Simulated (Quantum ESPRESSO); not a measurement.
**σxx against uniaxial strain in zinc-blende SiC (space group 216): C11 (Quantum ESPRESSO, PBE)**

```
CELL_PARAMETERS angstrom
      0.00000     2.19026     2.19026
      2.15741     0.00000     2.19026
      2.15741     2.19026     0.00000
ATOMIC_POSITIONS crystal
  Si 0.00000 0.00000 0.00000
  C  0.75000 0.75000 0.75000
```

Method of the run: PBE, PSlibrary PAW (PBE) pseudopotentials (plane waves; Quantum ESPRESSO). Settings: ecutwfc = 65 Ry; ecutrho = 520 Ry; occupations = smearing; smearing = fermi-dirac; degauss = 0.000734986 Ry; potentials = {Si: Si.pbe-n-kjpaw_psl.1.0.0.UPF, C: C.pbe-n-kjpaw_psl.1.0.0.UPF}; K_POINTS = automatic 14 14 14 0 0 0; conv_thr = 1e-10 Ry; mixing_beta = 0.7. The cell above is the first row's. The rows stretch one cube axis (x) by the strain ε and hold the other two. Stress is positive in tension. In all rows fractional positions and the k mesh are held.

```csv
ε (%),σxx (GPa)
-1.5,?
-1.0,-3.78
-0.5,-1.85
0.0,0.08
0.5,1.99
1.0,3.89
1.5,5.78
2.0,7.66
```

Taking a parabola for σxx over the 7 complete rows: Least squares gives σxx = 0.077 + 3.8360·ε - 0.0224·ε². Residuals (row less fit): 0.001, -0.003, 0.003, 0.001, -0.001, -0.001, 0.001; standard error 0.002 (degrees of freedom: 4). The slope at ε = 0, 3.8360 GPa per cent, gives C11 ≈ 100 × 3.8360 = 384 GPa, for the static lattice.

Problem. What does the fit predict for σxx at ε = -1.5, and how far is the calculated value from it?

Solution. σxx = 0.077 + 3.8360 × (-1.5) - 0.0224 × (-1.5)² = -5.727 GPa. The calculation gives -5.73 GPa, which the fit meets to the printed digits. The row lies outside the fitted rows, so this is an extrapolation.

Carrying the step between the two nearest rows on in a straight line would have given -5.71, off by 0.02; series whose last step already gives the withheld value aren't shown. The reference cell has the volume at which an earlier scan in this program and functional put its minimum by a fit. This is the 3C polytype. The runs keep the symmetry of the cell, so they don't test it for distortions. The unstrained cell stands at a pressure of -0.08 GPa, and the constants belong to that pressure. By symmetry this strain leaves no force on the atoms; the largest in the rows is 0.000 eV/Å. Cutoffs and mesh are single choices, not tested for convergence of this quantity. Series with a scatter that would blur these digits, or in which a gap closes, are not shown. Strain series were run only where this level's volume lies within 10 % of a first guess from the measured size.
